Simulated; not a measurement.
Data:

```
SnO
1.0
    4.61683     0.00000     0.00000
    0.00000     3.38551     0.00000
    0.00000     0.00000     4.75208
Sn O
2 2
Direct
  0.50000   0.00000   0.23072
  0.00000   0.50000   0.76928
  0.00000   0.00000   0.05267
  0.50000   0.50000   0.94733
```

No spin polarisation.

Calculations: Kohn–Sham DFT with the PBE-D3(BJ) functional, run with PAW and 420 eV plane waves, without spin-orbit coupling, earlier PAW set. Settings: 12×12×10 k-points, 0.05 eV Fermi–Dirac smearing.

Q: Predict the space group, gap character and band gap.

A: The space group is Pmmn (No. 59) and the gap character is indirect, k = (0, 1/4, 0) in the run's primitive reciprocal basis → S. The band gap is 0.56 eV.

Load acts through the strain it causes; cell and atoms are relaxed under it. Stability under load was not tested beyond the relaxation. The cell was made from SnO in the litharge type structure (space group P4/nmm, No. 129; layered, stacked along the Cartesian z axis) by this change: uniaxial stress, 8 GPa tension along x. Under uniaxial stress, 8 GPa tension along x the cell changed shape so far that it is another structure.
